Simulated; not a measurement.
Take CdSe in the wurtzite structure (space group P6_3mc, No. 186; a = 4.340 Å, c = 7.078 Å) as the base.

Method: r2SCAN, no spin-orbit coupling, earlier PAW set.

Before the change:

* **Band gap**: 1.10 eV
* **Smallest direct gap**: 1.10 eV
* **Gap character**: direct at Γ

Perturbation: every Cd is replaced by Si; the structure is relaxed again.

Tabulated Pauling electronegativity and covalent radius: Cd 1.69, 1.44 Å; Si 1.90, 1.11 Å.

Task: How does this affect the band gap?

Result: The band gap decreases by 0.90 eV (1.10 eV → 0.20 eV).

Task: What happens to the smallest direct gap?

Result: The smallest direct gap increases by 0.02 eV to 1.12 eV.

Task: How does this affect the gap character?

Result: The gap character goes from direct at Γ to indirect, H → K–Γ (82 % along).

Whether these cells are dynamically stable was not tested. As relaxed here, SiSe is a hypothetical phase, not in the database extracts checked. SiSe changed shape or symmetry markedly on relaxing and may have left the parent's structure type. A zero or small gap of SiSe can be the functional's error rather than a property of the material.
